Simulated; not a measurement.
**Response to strain in AgBr**

The reference is AgBr in the rock salt structure (space group Fm-3m, No. 225; a = 5.841 Å). Axes: x, y, z lie along the cube axes.

Strains are applied to the cell and any free atomic positions relax; under biaxial strain the out-of-plane vector relaxes too.

The values are results of Kohn–Sham DFT with the PBE functional, run with PAW and 420 eV plane waves, scalar-relativistic without spin-orbit coupling, not measurements.

Candidates:
(a) isotropic strain +2.95 %
(b) isotropic strain −3.71 %
(c) uniaxial strain ε_yy = +1.28 %
(d) biaxial strain −0.22 %, plane normal [001], relaxed out of plane

Before the change:

The smallest direct gap is 2.44 eV.

### Question
Order them by smallest direct gap, highest first.

### Answer
(b) isotropic strain −3.71 % (2.83 eV), (d) biaxial strain −0.22 %, plane normal [001], relaxed out of plane (2.43 eV), (c) uniaxial strain ε_yy = +1.28 % (2.37 eV), (a) isotropic strain +2.95 % (2.20 eV)

Stability against distortions was not tested.
